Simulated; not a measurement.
tetragonal BaTiO3 (1 0 0) on cubic ScF3 (0 0 1) (film strained to the substrate, started from cuts of the bulks and a machine-learned relaxation; metallic at this level, with no gap by band count)

A periodic stack without vacuum, tetragonal BaTiO3 (1 0 0) on cubic ScF3 (0 0 1) (film strained to the substrate, started from cuts of the bulks and a machine-learned relaxation; metallic at this level, with no gap by band count): substrate slab Sc4F11, film Ba3O7Ti2, surface cells [[0, 1], [-1, 0]] and [[0, 1], [-1, 0]], film strained by -3.3 and +1.9 %, outermost planes FSc/FSc and BaO/BaO as cut, which need not be the usual terminations. They leave the ScF3 slab one F short of its formula and the cell with an odd number of electrons, so a run without spin polarisation can't show a gap; the metallic result belongs to this termination, not to the two materials.

The start was prepared with a machine-learned potential, and the result is one local minimum, with the in-plane cell held and forces under 0.04 eV/Å; the film can end far from its bulk form.

Method: PBE (plane waves to 420 eV, PAW). Scalar-relativistic, without spin–orbit coupling; the runs are not spin-polarised; PBE gaps are too small against experiment. Its k-point mesh 6×6×1, Fermi–Dirac width 0.05 eV.

| Property | Value |
|---|---|
| interface area | 16.5 Å² |
| period | 24.56 Å |
| gaps between the outermost planes at the two interfaces | 1.97 and 1.97 Å |
| Ba–Sc contacts across the interfaces within 1.22 times the sum of covalent radii | 8, mean 3.67 Å |
| Ba–F contacts across the interfaces within 1.22 times the sum of covalent radii | 8, mean 3.07 Å |
| O–Sc contacts across the interfaces within 1.22 times the sum of covalent radii | 2, mean 1.97 Å |

```yaml
crystal:
  lattice:
    - [4.06250, -0.00028, 0.00200]
    - [0.00000, 4.06238, -0.13911]
    - [0.00251, 0.84816, 24.54501]
  atoms:
    - { symbol: Sc, position: [0.88282, 0.82196, 0.04101] }
    - { symbol: F, position: [0.88206, 0.32198, 0.04169] }
    - { symbol: F, position: [0.38285, 0.82131, 0.04173] }
    - { symbol: Sc, position: [0.88656, 0.82489, 0.20824] }
    - { symbol: F, position: [0.88685, 0.32486, 0.20811] }
    - { symbol: F, position: [0.38653, 0.82512, 0.20811] }
    - { symbol: F, position: [0.88526, 0.82388, 0.12572] }
    - { symbol: Sc, position: [0.88681, 0.82510, 0.37380] }
    - { symbol: F, position: [0.88709, 0.32507, 0.37394] }
    - { symbol: F, position: [0.38678, 0.82530, 0.37393] }
    - { symbol: F, position: [0.88661, 0.82492, 0.29102] }
    - { symbol: Sc, position: [0.88429, 0.82294, 0.54103] }
    - { symbol: F, position: [0.88385, 0.32297, 0.54035] }
    - { symbol: F, position: [0.38429, 0.82267, 0.54032] }
    - { symbol: F, position: [0.88580, 0.82423, 0.45633] }
    - { symbol: Ba, position: [0.38397, 0.32270, 0.63380] }
    - { symbol: O, position: [0.88404, 0.82279, 0.62127] }
    - { symbol: Ba, position: [0.38345, 0.32238, 0.79103] }
    - { symbol: Ti, position: [0.88371, 0.82254, 0.71094] }
    - { symbol: O, position: [0.38370, 0.82255, 0.70790] }
    - { symbol: O, position: [0.88346, 0.82237, 0.79103] }
    - { symbol: O, position: [0.88370, 0.32255, 0.70791] }
    - { symbol: Ba, position: [0.38304, 0.32211, 0.94824] }
    - { symbol: Ti, position: [0.88325, 0.82223, 0.87111] }
    - { symbol: O, position: [0.38324, 0.82221, 0.87414] }
    - { symbol: O, position: [0.88312, 0.82215, 0.96077] }
    - { symbol: O, position: [0.88323, 0.32222, 0.87414] }
```
